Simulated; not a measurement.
Cell and atoms of liquid or glassy (it is in mid-quench) Si10Al16O44: The frame is taken from the quench, at a set temperature of 2175 K (mean kinetic temperature of the ramp that ends there 2222 K), run with the CHGNet potential and a short-range wall. O atoms were pushed apart under 1.9 Å during the dynamics, to hinder bonds among them. The volume is set by the preparation, not predicted. It is a model cell: composition and starting density were chosen by hand, and all elements were melted together. The stretch lasted under a few ps.

```xyz
70
Lattice="10.0002 0.0000 0.0000 0.0000 10.0002 0.0000 0.0000 0.0000 10.0002" Properties=species:S:1:pos:R:3 pbc="T T T"
Si     3.7515     1.8829     0.3390
Si     3.4933     9.0724     0.7795
Si     3.1333     4.2272     5.9087
Si     6.0197     7.7951     9.6018
Si     0.1875     6.1035     3.2655
Si     4.3182     2.0411     7.3405
Si     9.4165     5.6473     6.0093
Si     7.5782     6.6688     4.1382
Si     3.9903     9.8820     3.6664
Si     6.1607     1.9113     3.6392
Al     7.8406     6.0115     0.7102
Al     1.0293     3.2695     1.5346
Al     3.5856     2.8229     3.2538
Al     8.3061     9.3945     3.5821
Al     8.5306     3.2344     9.2841
Al     6.6685     0.9339     9.1697
Al     3.7864     6.5661     7.7767
Al     1.5257     8.8874     4.3105
Al     8.7907     1.1539     1.5563
Al     1.3490     4.8768     8.3369
Al     9.2098     8.8386     6.5689
Al     2.6387     9.3648     6.3618
Al     7.3277     1.2369     6.6218
Al     8.9348     8.7508     9.7249
Al     1.3443     7.9787     8.9640
Al     6.8607     4.2272     5.7231
O      2.9632     4.0307     4.3878
O      5.4615     0.5659     4.2182
O      4.0412     2.5729     8.9412
O      7.6951     4.6140     0.0081
O      0.6509     5.0195     1.9868
O      0.2278     1.8967     1.9921
O      5.6169     6.7235     8.2879
O      0.5191     6.2068     7.1830
O      2.2268     3.8116     7.1195
O      7.9788     1.8292     0.1101
O      3.9489     5.7343     6.0983
O      2.8319     0.5038     0.2359
O      3.3171     8.8160     4.8389
O      8.4659     6.4721     2.6295
O      8.3056     2.2368     7.7772
O      6.7828     5.3764     4.5547
O      5.4709     1.4151     0.6924
O      7.7094     9.5845     6.2566
O      9.9881     8.8473     8.3380
O      0.2683     5.1898     4.6539
O      0.6410     3.8933     9.6392
O      2.0700     8.5501     0.4245
O      2.8340     2.9822     1.5138
O      7.2116     9.3235     9.0214
O      3.0953     1.0699     3.2593
O      4.6910     8.6973     9.9267
O      4.6278     3.4440     6.4633
O      5.2476     3.0628     3.0149
O      0.7500     9.1715     6.0744
O      6.7108     2.5451     5.4829
O      8.5554     9.4036     1.2980
O      2.8347     8.3538     7.8050
O      3.8296     8.6627     2.4022
O      2.7139     6.0479     8.9197
O      6.2627     6.6063     0.8646
O      8.4930     4.6065     6.6584
O      9.1372     7.1106     9.9443
O      7.1766     8.1489     3.8424
O      5.6501     1.1595     7.8143
O      7.6613     1.2705     3.1019
O      0.9946     7.3201     3.6584
O      8.3309     6.9993     5.6359
O      3.4786     0.8808     6.4645
O      0.1567     9.9889     4.1619
```

Method: PBE, scalar-relativistic without spin-orbit coupling (plane waves to 420 eV, PAW). Sampling: the zone centre alone; Fermi-Dirac width 0.1 eV; no spin polarisation.

**Question.** What static pressure (without the ions' kinetic part) does the frame have on this sampling and cutoff?

**Answer.** -2.15 GPa

**Question.** Predict the force on each atom.

**Answer.** 
```
atom     Fx     Fy     Fz
----  -----  -----  -----
Si1    2.18  -0.94   1.78
Si2   -3.14   1.29   2.79
Si3    4.27   3.82   2.49
Si4   -1.48  -3.07  -1.35
Si5   -0.29  -5.96  -4.83
Si6   -0.89  -0.13   1.02
Si7    3.35   2.77   1.35
Si8    0.57   0.74  -0.99
Si9    2.42  -3.50  -0.83
Si10   3.02  -0.75   0.99
Al11   3.34   3.56   1.56
Al12   0.24   3.94  -2.38
Al13  -2.98   0.70  -0.97
Al14   2.58   2.51  -0.88
Al15   1.17   1.88  -0.75
Al16  -0.84   2.42   4.59
Al17   2.84   1.46  -2.42
Al18  -4.33  -1.27  -1.71
Al19  -1.21   0.12  -0.05
Al20   1.47   0.50   0.12
Al21  -0.26  -1.05   1.45
Al22  -0.41   0.35   5.00
Al23   0.12   1.68   1.00
Al24  -2.51   0.74   0.71
Al25   3.61  -1.92  -0.85
Al26   0.98  -0.39   3.25
O27   -0.55  -2.16  -3.02
O28   -1.71  -1.43  -0.59
O29   -1.48   0.75  -2.69
O30    0.88  -5.50  -2.53
O31   -0.46   0.80   2.73
O32   -0.30  -0.06  -0.14
O33   -0.58   2.58   1.23
O34   -0.87  -1.45  -0.25
O35   -2.35  -0.07   0.81
O36    0.30  -1.35   1.80
O37   -1.91   0.21   1.59
O38    2.41   3.89   0.73
O39   -1.13   1.01  -1.19
O40    1.64  -1.47   2.80
O41   -1.56  -1.18  -0.97
O42   -1.12   0.30  -1.83
O43   -2.66   0.02  -0.61
O44    0.42   1.38  -0.71
O45   -1.50   1.25  -0.64
O46   -2.15   0.19   0.64
O47   -1.64  -1.38  -0.43
O48   -3.42  -4.25  -0.09
O49    1.84  -0.93  -0.53
O50   -0.03  -4.29   1.11
O51   -1.10   2.22   0.46
O52    4.19  -1.26  -2.12
O53   -0.09  -1.87   0.14
O54    2.10  -0.56   0.71
O55    6.43  -0.91  -0.26
O56    0.55  -2.44  -3.10
O57    0.70   1.39   2.26
O58   -0.13  -0.88  -1.15
O59    0.50   2.94   0.79
O60   -3.97  -1.52   1.15
O61   -0.72   4.29  -1.63
O62   -3.99  -2.55  -0.18
O63   -0.74  -2.17   0.65
O64   -1.65   2.00  -0.51
O65    1.64   0.26  -2.93
O66   -1.08  -0.20   0.43
O67    1.96   3.95   0.45
O68    3.11  -0.41   0.25
O69    0.20   2.04   1.11
O70   -3.80  -0.67  -3.81
```
(forces in eV/Å)
